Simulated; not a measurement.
Start of a relaxation of a one-dimensional Sr body, 2 atoms a period:

```
CELL_PARAMETERS angstrom
     14.00000     0.00000     0.00000
      0.00000    11.00000     0.00000
      0.00000     0.00000     6.12570
ATOMIC_POSITIONS crystal
  Sr 0.40821 0.50000 0.00000
  Sr 0.59179 0.50000 0.50000
```

These are PBE (plane waves to 420 eV, PAW) values and carry that method's errors. Mesh 1×1×50. No spin polarisation. Isolated but for its images some 11 Å away. A hypothetical model. On relaxing, bonds broke or formed, so the name tells the start alone. Fermi–Dirac width 0.02 eV. Atoms and the period are free.

**Question.** What does it relax into, and how much energy is released?

**Answer.** The free energy falls by 0.607 eV a period.

```
CELL_PARAMETERS angstrom
     14.00000     0.00000     0.00000
      0.00000    11.00000     0.00000
      0.00000     0.00000     4.33273
ATOMIC_POSITIONS crystal
  Sr 0.37304 0.50000 0.00000
  Sr 0.62696 0.50000 0.50000
```
